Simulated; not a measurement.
GaP under load (space group Imm2), r2SCAN with spin-orbit coupling, rigid bands. Condition of this run: uniaxial stress along [110] of -9.8 GPa (compression positive) (the target of the relaxation). Band gap 0.76 eV, N_c = 1.31e19 cm⁻³ and N_v = 6.04e18 cm⁻³ at 300 K, conductivity masses along x (a = (0.12, 2.84, 2.61) Å; b = (2.84, 0.12, 2.61) Å; c = (2.96, 2.96, 0.00) Å) of 0.279 mₑ (electrons) and 0.482 mₑ (holes). Take k_BT = 0.02585 eV.

Question: What thermal injection velocity √(2k_BT/πm) limits a ballistic channel along the direction named?

Answer: 1.02e7 cm/s for electrons and 7.75e6 cm/s for holes, a ratio of √(m_h/m_e) = 1.31, for dilute carriers.

Question: Find the intrinsic carrier density and the intrinsic Fermi level.

Answer: n_i = √(N_c N_v) exp(−E_g/2k_BT) = 8.90e18 × exp(−14.70) = 3.7e12 cm⁻³. The level lies (k_BT/2) ln(N_v/N_c) = -10 meV from mid-gap (positive towards the conduction band). Each 0.1 eV added to the gap lowers n_i by a factor of 6.9.

Question: What built-in voltage has an abrupt junction with N_A = 1e16 and N_D = 1e18 cm⁻³, all dopants ionised?

Answer: V_bi = E_g/e − (k_BT/e) ln(N_c N_v/(N_A N_D)) = 0.76 − 0.02585 × 8.98 = 0.53 V, for the computed gap.

Rigid bands with the computed gap; masses take one relaxation time for all states. Geometry: cell and atoms relaxed with PBEsol.
